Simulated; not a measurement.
Results of LDA (PAW) for L1₂ (Cu3Au-type) Pt3Co.

Run with plane-wave cutoff 520 eV, 14×14×14 k mesh, Fermi–Dirac smearing 0.05 eV, spin-polarised with parallel moments, scalar-relativistic PAW data made under PBE.

Energies at three volumes about the minimum:

```
V (Å³/atom)  E − E_lowest (meV/atom)
-----------  -----------------------
13.456                          5.13
13.731                          0.00
14.006                          4.76
```

Q: Fit a parabola by hand: where is the minimum, and what is the bulk modulus?

A: Slopes: (0.00 − 5.13)/(13.731 − 13.456) = -18.655 and (4.76 − 0.00)/(14.006 − 13.731) = 17.309 meV/Å³. Curvature E″ = 2 × (17.309 − (-18.655))/(14.006 − 13.456) = 130.778 meV/Å⁶. From the middle of the first interval, the slope vanishes at V0 = 13.5935 − (-18.655)/130.778 = 13.736 Å³/atom. B = V0 E″ = 13.736 × 130.778 meV/Å³ × 0.1602 GPa per meV/Å³ = 288 GPa. The full Birch–Murnaghan fit to all volumes gives V0 = 13.730 Å³/atom and B0 = 288 GPa.
